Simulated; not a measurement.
Consider Ca in the diamond structure (space group Fd-3m, No. 227; a = 8.424 Å; a hypothetical phase, not in the database extracts checked; relaxed with 0.1 eV smearing). Axes: x, y, z lie along the cube axes.

Method: Kohn–Sham DFT with the PBEsol functional, run with PAW and 420 eV plane waves, no spin-orbit coupling.

For the base:

| Quantity | Value |
|---|---|
| Shortest interatomic distance | 3.648 Å |
| Band gap | zero |

Modification: the cell is compressed by 2.64 % along y with no lateral relaxation; the atoms relax in the strained cell.

Q: How does this affect the stress?

A: The stress (xx, yy, zz, yz, xz, xy; compression positive) comes out as (0.2, 0.0, 0.2, 0.0, 0.0, 0.0) GPa.

Q: What does the calculation give for the shortest interatomic distance after the change?

A: The shortest interatomic distance falls by 0.032 Å, from 3.648 Å to 3.616 Å.

Q: Predict the new band gap.

A: The band gap is still zero.

Q: What does the calculation give for the energy relative to the base after the change?

A: The energy is nearly the same.

No phonon test of stability was made. But compression along y raises the stress across y and not along it, which points to C11 < C12: the cubic lattice is elastically unstable to tetragonal strain and is held here by symmetry.
